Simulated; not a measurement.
C on the 1x1 (100) surface of fcc Cu, one in a 2x2 cell, energies for each (26.4 Å²). Energies are against an atom of graphite, without zero-point or thermal terms; each row is named by its start.

Method: PBE (plane waves to 420 eV, PAW).

Model: 17-atom slab, 5.3 Å thick at the start under the adsorbate (thin: gaps and levels are the slab's own), 6x6x1 mesh, Fermi-Dirac 0.1 eV, dipole correction, 8 atoms held, the rest relaxed; each run with such symmetry as its start has; spin-polarised, no spin-orbit, no U, no dispersion correction.

A negative adsorption energy means that the adsorbate is more stable on the surface than in its reference. Heights count from the host atoms within 0.3 Å of the top one.

| starting site | E_ads (eV) | height (Å) | nearest host atom (Å) | bonded to | Δ work function (eV) | lateral drift (Å) | moment (μB) |
|---|---|---|---|---|---|---|---|
| top Cu | 4.81 | 1.54 | Cu 1.72 | Cu | 1.06 | 0.0 | 0.0 |
| hollow Cu-Cu-Cu-Cu over Cu at depth 1.8 Å | 1.53 | 0.26 | Cu 1.90 | 5 Cu | 0.48 | 0.0 | 0.0 |
| bridge Cu-Cu (span 2.6 Å) | 3.61 | 1.18 | Cu 1.79 | 2 Cu | 1.04 | 0.0 | 0.0 |
